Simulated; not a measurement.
A geometry from early in the relaxation of Al on the 1x1 (100) surface of monoclinic HfO2 (cut with top plane 2 O), one in a 1x1 cell, started at the site 'bridge O-O (span 5.3 Å)'.

Host crystal: monoclinic HfO2, with a band gap (PBE, scalar-relativistic without spin-orbit coupling).

```yaml
crystal:
  lattice:
    - [5.21201, 0.00000, 0.00000]
    - [0.00000, 5.35246, 0.00000]
    - [0.00000, 0.00000, 28.50000]
  atoms:
    - { symbol: O, position: [0.18629, 0.86339, 0.33630] }
    - { symbol: O, position: [0.31371, 0.36339, 0.33630] }
    - { symbol: Hf, position: [0.07292, 0.16028, 0.37287] }
    - { symbol: Hf, position: [0.42708, 0.66028, 0.37287] }
    - { symbol: O, position: [0.73895, 0.90072, 0.39944] }
    - { symbol: O, position: [0.76105, 0.40072, 0.39944] }
    - { symbol: O, position: [0.24321, 0.43921, 0.42373] }
    - { symbol: O, position: [0.25679, 0.93921, 0.42373] }
    - { symbol: Hf, position: [0.55357, 0.17504, 0.45058] }
    - { symbol: Hf, position: [0.94644, 0.67504, 0.45058] }
    - { symbol: O, position: [0.66702, 0.50181, 0.48738] }
    - { symbol: O, position: [0.83298, 0.00181, 0.48738] }
    - { symbol: O, position: [0.16702, 0.67450, 0.51262] }
    - { symbol: O, position: [0.33298, 0.17450, 0.51262] }
    - { symbol: Hf, position: [0.05356, 0.00128, 0.54942] }
    - { symbol: Hf, position: [0.44643, 0.50128, 0.54942] }
    - { symbol: O, position: [0.74321, 0.73711, 0.57627] }
    - { symbol: O, position: [0.75679, 0.23711, 0.57627] }
    - { symbol: O, position: [0.23895, 0.27560, 0.60056] }
    - { symbol: O, position: [0.26105, 0.77559, 0.60056] }
    - { symbol: Hf, position: [0.57292, 0.01603, 0.62713] }
    - { symbol: Hf, position: [0.92708, 0.51603, 0.62713] }
    - { symbol: O, position: [0.68629, 0.31293, 0.66370] }
    - { symbol: O, position: [0.81371, 0.81293, 0.66370] }
    - { symbol: Al, position: [0.25000, 0.06292, 0.71563] }
```

Set-up: 25 atoms, 9.3 Å thick at the start under the adsorbate (thin: gaps and levels are the slab's own); mesh 4x4x1; 0.01 eV smearing; dipole correction on; one frame; no symmetry held; spin-polarised, no spin-orbit, no U, no dispersion correction.

Problem. Which of the free atoms feel forces over three tenths of the largest in PBE, and what are they? Give the force on Al as well, whatever its size. Held atoms (counted from 1): 1, 2, 3, 4, 5, 6, 7, 8, 9, 10, 11, 12.

Solution. 

```csv
atom,Fx (eV/Å),Fy,Fz
Hf21,-0.94,-0.65,-0.14
O24,0.58,0.04,0.76
Hf22,0.42,0.07,-0.83
O23,0.28,0.35,0.74
O18,0.09,0.43,-0.12
O20,-0.10,-0.17,-0.32
Al25,-0.29,0.00,-0.08
```
